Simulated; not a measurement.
Take MoN (space group P-6m2, No. 187; a = 2.845 Å, c = 2.824 Å; a cell from a computed database, its experimental status unchecked) as the base.

Computed with PBEsol (plane waves to 420 eV, PAW, no spin-orbit coupling).

One change was made to it. Results:

```csv
quantity,base,after
c/a ratio,0.993,1.017
density,9.22 g/cm³,9.39 g/cm³
```

Q: Which of these changes matches the shifts?
(A) N → Sb
(B) Mo → Cr
(C) N → Bi

A: A, N → Sb. For comparison, the c/a ratio in the other runs: N → Bi gives 1.165; Mo → Cr gives 0.970.

Whether these cells are dynamically stable was not tested. As relaxed here, MoSb and BiMo are hypothetical phases, not in the database extracts checked. For CrN in this form, whether it has been made was not checked. Seeded moments were not kept for Mo → Cr. The final runs are not spin-polarised. An odd electron count without spin: MoSb, MoN, BiMo and CrN. BiMo has a high density of states at the Fermi level and may be magnetic at this level.

The program is an electronic-structure code.
